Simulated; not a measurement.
Band offsets of GaAs less AlAs at a (001) junction, both in the zinc blende type on the lattice of Ge, plain interfaces, from a 6/6 superlattice relaxed at PBE. Every level ran on that geometry; hybrids on coarser meshes.

Levels used, each named beside its values: PBE (plane waves to 420 eV, PAW); HSE06 (plane waves to 420 eV, PAW); HSE06 with spin-orbit coupling (plane waves to 420 eV, PAW). Geometries and values that name no level are of the first. Values not marked SOC have no spin–orbit coupling; PBE gaps are too small against experiment. Its k-point mesh 8×8×1, Fermi–Dirac width 0.01 eV. HSE06 ran on meshes of its own (5×5×4, 4×4×1, 4×4×3); its edges and gaps are taken over the mesh and over extra points off it, mostly where PBE has its edges.

| level | valence offset (eV) | conduction offset (eV) | alignment |
|---|---|---|---|
| PBE | +0.43 | -0.89 | type I |
| HSE06 edges, PBE line-up | [?] | [?] | [?] |
| HSE06 | [?] | [?] | – |
| HSE06+SOC | [?] | [?] | [?] |

Q: What belongs in the gaps?

A: 
- HSE06 edges, PBE line-up, valence offset (eV): +0.48
- HSE06 edges, PBE line-up, conduction offset (eV): -0.64
- HSE06 edges, PBE line-up, alignment: type I
- HSE06, valence offset (eV): +0.50
- HSE06, conduction offset (eV): -0.62
- HSE06+SOC, valence offset (eV): +0.52
- HSE06+SOC, conduction offset (eV): -0.61
- HSE06+SOC, alignment: type I

Against the last row, PBE's valence offset differs by -0.09 eV and its conduction offset by -0.28 eV (PBE less that row).
